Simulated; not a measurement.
A geometry from early in the relaxation of a constructed model of the (0001) surface of hcp Zr, a pseudomorphic layer of Rh in the host's stacking (bottom of the slab: a bare face, its two planes held).

```
CELL_PARAMETERS angstrom
      3.23249     0.00000     0.00000
     -1.61625     2.79942     0.00000
      0.00000     0.00000    32.00000
ATOMIC_POSITIONS crystal
  Zr 0.66667 0.33333 0.25571
  Zr 0.33333 0.66667 0.33649
  Zr 0.66667 0.33333 0.41730
  Zr 0.33333 0.66667 0.49829
  Zr 0.66667 0.33333 0.58022
  Zr 0.33333 0.66667 0.66432
  Rh 0.66667 0.33333 0.73820
```

Slab: 7 atoms, 15.6 Å thick at the start; k 13x13x1, smearing 0.1 eV, dipole-corrected; one frame; start symmetry kept, larger cells not searched; no spin, no spin-orbit, no U.

Q: Which of the free atoms feel forces over three tenths of the largest in PBE, and what are they? Held atoms (counted from 1): 1, 2.

A: 

| atom | Fx (eV/Å) | Fy | Fz |
|---|---|---|---|
| Rh7 | 0.00 | 0.00 | -2.07 |
| Zr6 | 0.00 | 0.00 | 1.60 |
